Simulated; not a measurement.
A 65-atom cell of Fe interstitial in bulk hexagonal BN (AA'), charge 0, off equilibrium (a step of a relaxation). Method: PBE-D3(BJ), PAW (plane waves to 420 eV). 2×2×3 Γ-centred k-points, spin-polarised from a moment of 2 μB. The relaxation began from host sites, with small random moves. Other starts of this defect can end lower.

```
65
Lattice="10.026 0.000 0.000 -5.013 8.683 0.000 0.000 0.000 6.621" Properties=species:S:1:pos:R:3 pbc="T T T"
B     -0.040     1.449     1.703
B      1.268     0.755     4.956
N      0.006     1.480     4.919
N      1.217     0.713     1.690
B     -1.260     3.624     1.701
B     -0.005     2.899     4.947
N     -1.248     3.627     4.942
N     -0.023     2.898     1.719
B     -2.517     5.793     1.671
B     -1.241     5.075     4.947
N     -2.493     5.797     4.939
N     -1.258     5.060     1.678
B     -3.776     7.949     1.641
B     -2.471     7.243     4.942
N     -3.751     7.941     4.898
N     -2.505     7.202     1.678
B      2.512     1.476     1.657
B      3.773     0.738     4.945
N      2.534     1.456     4.952
N      3.747     0.721     1.664
B      1.237     3.619     1.694
B      2.520     2.907     4.942
N      1.268     3.631     4.940
N      2.497     2.888     1.669
B     -0.010     5.787     1.675
B      1.264     5.076     4.948
N      0.009     5.794     4.953
N      1.238     5.061     1.683
B     -1.262     7.959     1.670
B      0.005     7.240     4.947
N     -1.242     7.972     4.944
N     -0.011     7.237     1.677
B      5.002     1.439     1.664
B      6.272     0.738     4.954
N      5.024     1.461     4.935
N      6.256     0.720     1.674
B      3.745     3.617     1.669
B      5.027     2.903     4.933
N      3.767     3.626     4.933
N      5.003     2.891     1.662
B      2.500     5.791     1.689
B      3.772     5.073     4.945
N      2.517     5.801     4.955
N      3.745     5.058     1.674
B      1.239     7.953     1.690
B      2.481     7.231     4.968
N      1.262     7.969     4.953
N      2.468     7.214     1.698
B      7.499     1.477     1.674
B      8.764     0.754     4.955
N      7.531     1.439     4.955
N      8.776     0.740     1.705
B      6.252     3.620     1.662
B      7.523     2.903     4.946
N      6.280     3.627     4.934
N      7.510     2.890     1.676
B      4.998     5.801     1.673
B      6.278     5.073     4.932
N      5.030     5.761     4.939
N      6.255     5.060     1.666
B      3.768     7.964     1.672
B      5.046     7.226     4.967
N      3.769     7.989     4.949
N      4.983     7.244     1.689
Fe     0.045    -0.044     0.010
```

Task: Which atoms (counted from 1) feel the largest forces, and how much energy is released by the end of this relaxation?

Result: 
```
atom     Fx     Fy    Fz  size (eV/Å)
----  -----  -----  ----  -----------
B61   -2.48  -0.13  0.04         2.48
N52   -1.85  -0.70  0.23         2.00
B17   -0.93  -1.62  0.13         1.87
```
Relaxation lowers the energy by 0.49 eV.
